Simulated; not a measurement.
Electronic density of states of amorphous Ti20O38, density 3.64 g/cm³, on a 2×2×2 Γ-centred mesh with a Gaussian width of 0.1 eV; energies count from the Fermi level, which lies just above the filled levels of the excess electrons, near the conduction states. Cell and mesh are small, so fine structure isn't converged. Method: PBE, scalar-relativistic without spin-orbit coupling (plane waves to 420 eV, PAW). Sampling: a 2×2×2 Γ-centred mesh; Fermi-Dirac width 0.02 eV; no spin polarisation. Excess electrons in titanium oxides can localise as Ti 3d moments with levels deeper in the gap, which PBE without spin can't show. The usual formal charges leave 4 electrons over, so the level spacing at the Fermi energy parts defect or band states and needn't be the band gap. So small a spacing is near the smearing width and the bands' dispersion over the mesh, so it is a value of this cell and mesh.

The cell was made by melting and quenching with the CHGNet potential and then relaxed with DFT. O atoms were pushed apart under 1.9 Å during the dynamics, to hinder bonds among them. The hot cell started wider than the set density and was brought back towards it in steps. It is the lowest in DFT energy of 2 quenches. It is a model cell: composition and starting density were chosen by hand, and all elements were melted together. No dispersion term was used. A short ab initio anneal came between quench and relaxation. Its density started from a set value of 3.64 and ended at 3.64 g/cm³. The quench (nominally 240 K/ps over its main leg) was far faster than any real one, so the model tends to hold more defects than a real film. One small periodic cell is one sample of the glass; other quenches scatter about these values. The volume was held where the preparation left it, at a PBE pressure of -1.5 GPa (tension). Stress components on the final sampling reach 1.9 GPa. On a 2×2×2 Γ-centred mesh force components of up to 0.30 eV/Å stay, since the relaxation ran on the zone centre alone.

```csv
E - EF (eV),states/(eV atom)
-12.00,0.00
-11.90,0.00
-11.80,0.00
-11.70,0.00
-11.60,0.00
-11.50,0.00
-11.40,0.00
-11.30,0.00
-11.20,0.00
-11.10,0.00
-11.00,0.00
-10.90,0.00
-10.80,0.00
-10.70,0.00
-10.60,0.00
-10.50,0.00
-10.40,0.00
-10.30,0.00
-10.20,0.00
-10.10,0.00
-10.00,0.00
-9.90,0.00
-9.80,0.00
-9.70,0.00
-9.60,0.00
-9.50,0.00
-9.40,0.00
-9.30,0.00
-9.20,0.00
-9.10,0.00
-9.00,0.00
-8.90,0.00
-8.80,0.00
-8.70,0.00
-8.60,0.00
-8.50,0.00
-8.40,0.00
-8.30,0.00
-8.20,0.00
-8.10,0.00
-8.00,0.00
-7.90,0.00
-7.80,0.00
-7.70,0.00
-7.60,0.00
-7.50,0.00
-7.40,0.00
-7.30,0.04
-7.20,0.25
-7.10,0.54
-7.00,0.71
-6.90,0.84
-6.80,0.89
-6.70,0.91
-6.60,0.95
-6.50,1.10
-6.40,1.14
-6.30,1.15
-6.20,1.14
-6.10,1.12
-6.00,1.11
-5.90,1.11
-5.80,1.09
-5.70,1.05
-5.60,1.04
-5.50,0.87
-5.40,0.72
-5.30,0.79
-5.20,0.90
-5.10,0.81
-5.00,0.79
-4.90,0.83
-4.80,0.83
-4.70,0.86
-4.60,0.81
-4.50,0.87
-4.40,0.91
-4.30,0.88
-4.20,0.83
-4.10,0.83
-4.00,0.92
-3.90,0.93
-3.80,0.93
-3.70,0.95
-3.60,0.97
-3.50,0.96
-3.40,0.91
-3.30,0.87
-3.20,0.82
-3.10,0.66
-3.00,0.52
-2.90,0.49
-2.80,0.38
-2.70,0.20
-2.60,0.09
-2.50,0.02
-2.40,0.00
-2.30,0.00
-2.20,0.00
-2.10,0.00
-2.00,0.00
-1.90,0.00
-1.80,0.00
-1.70,0.00
-1.60,0.00
-1.50,0.00
-1.40,0.00
-1.30,0.00
-1.20,0.00
-1.10,0.00
-1.00,0.00
-0.90,0.00
-0.80,0.00
-0.70,0.00
-0.60,0.00
-0.50,0.00
-0.40,0.03
-0.30,0.12
-0.20,0.20
-0.10,0.24
0.00,0.23
0.10,0.41
0.20,0.66
0.30,0.78
0.40,0.84
0.50,0.91
0.60,1.01
0.70,1.04
0.80,1.00
0.90,0.93
1.00,0.93
1.10,0.98
```

The level spacing at the Fermi energy on this mesh is 0.09 eV; the broadening fills it in the curve.
